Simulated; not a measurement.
System: zinc-blende ZnO (metastable phase). Method: PBEsol (plane waves, PAW).

Settings: plane-wave cutoff 520 eV, 12×12×12 k mesh, Fermi–Dirac smearing 0.01 eV, scalar-relativistic PAW data made under PBE.

The direct gap at Γ against volume; x = 100 ln(V/11.762 Å³). One gap is withheld.

| V (Å³/atom) | x | gap (eV) |
|---|---|---|
| 11.056 | -6.19 | ? |
| 11.292 | -4.08 | 0.656 |
| 11.527 | -2.02 | 0.630 |
| 11.762 | 0.00 | 0.603 |
| 11.997 | 1.98 | 0.577 |
| 12.233 | 3.93 | 0.551 |
| 12.468 | 5.83 | 0.525 |

Problem. Fit a straight line to the rows shown, give the volume deformation potential and predict the withheld gap.

Solution. Means of the 6 rows: x̄ = 0.940, ȳ = 0.5903 eV. Σ(x − x̄)(y − ȳ) = -0.9099 and Σ(x − x̄)² = 68.779, so the slope is -0.0132 eV per unit of x, and dE_g/d ln V = -1.3 eV. At x = -6.19: 0.5903 + (-0.0132) × (-6.19 − (0.940)) = 0.684 eV. The run gives 0.683 eV, 0.001 eV below the line.

Measured, for comparison: band gap 3.27 eV (temperature not stated, no zero-point or thermal correction, thin film (phase not grown in bulk); the source names no primary; as tabulated in Aras and Kılıç (2014), arXiv:1312.4272). Computed (rounded) less measured: band gap -2.67 eV.
